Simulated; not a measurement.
Model: C(111) 1x1 surface, 12 top atoms, 3 bilayers, bottom bilayer H-capped and fixed, every top atom capped by H; cell 7.5 x 8.7 Å; about 5 Å thick over the host's atoms, 36 atoms held. These are PBE-D3(BJ) (plane waves to 420 eV, PAW) values and carry that method's errors. Sampling: 2x1x1 k points. Some slab states were started with spin and the others were run without it. A thicker slab, a larger cell or a denser mesh can move such energies by a tenth of an eV or more. All energies are electronic energies at 0 K, without vibrations. Each state was relaxed from one prepared geometry.

One S a cell is brought to C(111):H. Relaxed result near the molecule:

```
atom    x (Å)  y (Å)  z (Å)
-----  ------  -----  -----
H(14)  -0.017  8.766  7.812
C(16)  -0.005  4.346  6.709
C(17)   1.261  6.530  6.749
C(18)   1.256  5.076  6.236
C(19)  -0.003  7.261  6.251
H(30)  -0.009  4.341  7.812
H(31)   0.299  7.256  8.900
C(32)   2.519  8.716  6.709
H(46)   2.522  8.720  7.813
C(48)   2.519  4.347  6.708
C(49)   3.779  6.531  6.706
C(51)   2.519  7.262  6.235
H(62)   2.525  4.331  7.814
H(63)   3.795  6.537  7.811
H(95)  -1.305  6.518  7.814
S(d0)   1.353  6.456  8.639
```

### Question
What is the energy change on arrival against the free S and the slab before, and how much of it is dispersion?

### Answer
-2.62 eV (negative: bound); the D3 term gives -0.33 eV of it, the free S being spin-polarised. Bonds to the surface: C(17)-S(d0) 1.89 Å, H(31)-S(d0) 1.35 Å. A bond of the molecule or of the site has already stretched, broken or formed on arrival.
